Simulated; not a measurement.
# (Sn)9/(AgI)3 zinc blende (110) superlattice on InSb (AgI held in this type, which need not be the stable form) (the substrate's cell is 0.3 % off cubic on its mesh, so the two in-plane strains differ)

A (110) superlattice of 9 layers of Sn and 3 of AgI (both in the zinc blende type), in-plane lattice that of InSb; the cell holds Sn18Ag3I3 (AgI held in this type, which need not be the stable form); the substrate's cell, relaxed on its own mesh, departs from cubic by 0.3 %.

Levels used, each named beside its values: PBE (plane waves to 420 eV, PAW); HSE06 (plane waves to 420 eV, PAW). Geometries and values that name no level are of the first. Spin–orbit coupling is left out; with elements this heavy it can move edges by tenths of an eV. Its k-point mesh 7×5×1, Fermi–Dirac width 0.01 eV. HSE06 ran on meshes of its own (4×3×1); its edges and gaps are taken over the mesh and over extra points off it, mostly where PBE has its edges.

```
Property                                                                                            Result
---------------------------------------------------------------------  -----------------------------------
period                                                                                             28.48 Å
in-plane lattice vector                                                                            4.696 Å
strain of bulk Sn held on this lattice, in plane and along the normal      -0.25 and -0.50 %, then +0.45 %
PBE gap of the superlattice over the mesh and listed points off it     closed, bands overlapping by 0.3 eV
HSE06 gap of the superlattice over the mesh and listed points off it                         under 0.05 eV
```

```yaml
crystal:
  lattice:
    - [4.69647, 0.00000, 0.00000]
    - [0.00000, 6.62475, 0.00000]
    - [0.00000, 0.00000, 28.47610]
  atoms:
    - { symbol: Sn, position: [0.00000, 0.02275, 0.01156] }
    - { symbol: Sn, position: [0.50000, 0.26395, 0.99469] }
    - { symbol: Sn, position: [0.50000, 0.47064, 0.08400] }
    - { symbol: Sn, position: [0.00000, 0.72284, 0.08528] }
    - { symbol: Sn, position: [0.00000, 0.97910, 0.16754] }
    - { symbol: Sn, position: [0.50000, 0.23052, 0.16791] }
    - { symbol: Sn, position: [0.50000, 0.47823, 0.25080] }
    - { symbol: Sn, position: [0.00000, 0.72946, 0.25052] }
    - { symbol: Sn, position: [0.00000, 0.97817, 0.33355] }
    - { symbol: Sn, position: [0.50000, 0.22954, 0.33355] }
    - { symbol: Sn, position: [0.50000, 0.47823, 0.41629] }
    - { symbol: Sn, position: [0.00000, 0.72946, 0.41657] }
    - { symbol: Sn, position: [0.00000, 0.97910, 0.49955] }
    - { symbol: Sn, position: [0.50000, 0.23052, 0.49919] }
    - { symbol: Sn, position: [0.50000, 0.47064, 0.58310] }
    - { symbol: Sn, position: [0.00000, 0.72284, 0.58181] }
    - { symbol: Sn, position: [0.00000, 0.02275, 0.65553] }
    - { symbol: Sn, position: [0.50000, 0.26395, 0.67241] }
    - { symbol: Ag, position: [0.50000, 0.52407, 0.74506] }
    - { symbol: I, position: [0.00000, 0.79472, 0.75069] }
    - { symbol: Ag, position: [0.00000, 0.05652, 0.83355] }
    - { symbol: I, position: [0.50000, 0.30322, 0.83355] }
    - { symbol: Ag, position: [0.50000, 0.52407, 0.92203] }
    - { symbol: I, position: [0.00000, 0.79472, 0.91640] }
```
